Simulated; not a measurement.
# In-slab (√3×√3) on WS2 (√3×√3), started at antiparallel, shifted by (1/3,2/3) (WS2 trigonal-prismatic (1H); the planes next to the gap being S below and In above; layers strained to one cell); the local minimum reached from a spacing of 2.9 Å, and another start can end elsewhere

All values below come from PBE+D3(BJ) (plane waves to 420 eV, PAW). Spin–orbit coupling is left out; with elements this heavy it can move edges by tenths of an eV. Its k-point mesh 9×9×1, Fermi–Dirac width 0.05 eV. A dipole correction is on.

```
Item                                                                                                                       Value
--------------------------------------------------------------------------------------------------------------  ----------------
gap between facing atomic planes                                                                                          3.19 Å
step of the vacuum level across the stack (top less bottom)                                                             -0.41 eV
in-plane strain of In-slab against the same thin slab relaxed alone                                                       -4.6 %
interaction energy of the frozen layers                                                                             -31.9 meV/Å²
interaction energy without the D3 term at this geometry                                                              +3.2 meV/Å²
work functions of the lower and upper faces                                                                     4.29 and 3.88 eV
electron and hole barriers of WS2, by shifting the isolated sheet's edges rigidly with the potential inside it  0.51 and 1.41 eV
work function of the free In-slab face                                                                                   3.89 eV
electron barrier by the Schottky–Mott rule, from the layers frozen as in the stack                                       0.14 eV
```

```
CELL_PARAMETERS angstrom
      5.47217     0.00000     0.00000
     -2.73608     4.73904     0.00000
      0.00000     0.00000    32.18100
ATOMIC_POSITIONS crystal
  S  0.33333 0.00000 0.27036
  S  0.66667 0.66667 0.27036
  S  0.00000 0.33333 0.27036
  W  0.33333 0.33333 0.31934
  W  0.66667 0.00000 0.31934
  W  0.00000 0.66667 0.31934
  S  0.33333 0.00000 0.36845
  S  0.66667 0.66667 0.36845
  S  0.00000 0.33333 0.36845
  In 0.33333 0.33333 0.46758
  In 0.66667 0.00000 0.46758
  In 0.00000 0.66667 0.46758
  In 0.00000 0.00000 0.55604
  In 0.33333 0.66667 0.55604
  In 0.66667 0.33333 0.55604
  In 0.00000 0.33333 0.64499
  In 0.33333 0.00000 0.64499
  In 0.66667 0.66667 0.64499
  In 0.33333 0.33333 0.73396
  In 0.66667 0.00000 0.73396
  In 0.00000 0.66667 0.73396
```
